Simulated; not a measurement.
What Pb interstitial (started 3.08 Å from the nearest host atom), symmetric start does to PbI2

Consider a 12-atom supercell of PbI2 in the CdI2 type structure (space group P-3m1, No. 164; a = 4.558 Å, c = 6.975 Å) at its relaxed geometry.

The change: one Pb atom is added in an open site, starting 3.08 Å from the nearest host atom, atoms relaxed at fixed cell.

Computed with PBE-D3(BJ)/PAW, scalar-relativistic without spin-orbit coupling. k-mesh 5×5×5 (Γ-centred); smearing 0.01 eV (Fermi–Dirac).

| quantity | base | changed | shift |
|---|---|---|---|
| largest displacement of a host atom from its site in the perfect cell | – | 0.22 Å | – |
| final site of the added atom | – | 6 I at 3.26 Å (octahedral) | – |

Final structure:

```xyz
13
Lattice="9.1170 0.0000 0.0000 -4.5585 7.8955 0.0000 4.5585 7.8955 6.9752" Properties=species:S:1:pos:R:3 pbc="T T T"
Pb     0.0000     0.0000     0.0000
Pb    -2.2792     3.9478     0.0000
Pb     4.5585     0.0000     0.0000
Pb     2.2792     3.9478     0.0000
I      8.9257     2.5214     1.9052
I      6.8377     6.5796     1.8821
I      4.7497     2.5214     1.9052
I      2.2792     6.8004     1.9052
I      6.8377     8.9906     5.0700
I      4.3672    13.2696     5.0700
I      2.2792     9.2114     5.0931
I      0.1913    13.2696     5.0700
Pb     2.2792     3.9478     3.4876
```

Pristine PbI2 is a closed-shell non-magnet. The cell is small, so the values are those of an ordered compound at a high defect concentration; dilute-limit values will differ. The defect started on the symmetric site and kept its symmetry, so it may sit on a saddle. The neutral defect cell was run spin-polarised from small seeded moments and ends with 0.1 μB in total. With an even number of electrons, so small a fractional moment comes from partly filled levels and may depend on the k-mesh and smearing, so it is no sign of a local spin on the added Pb.
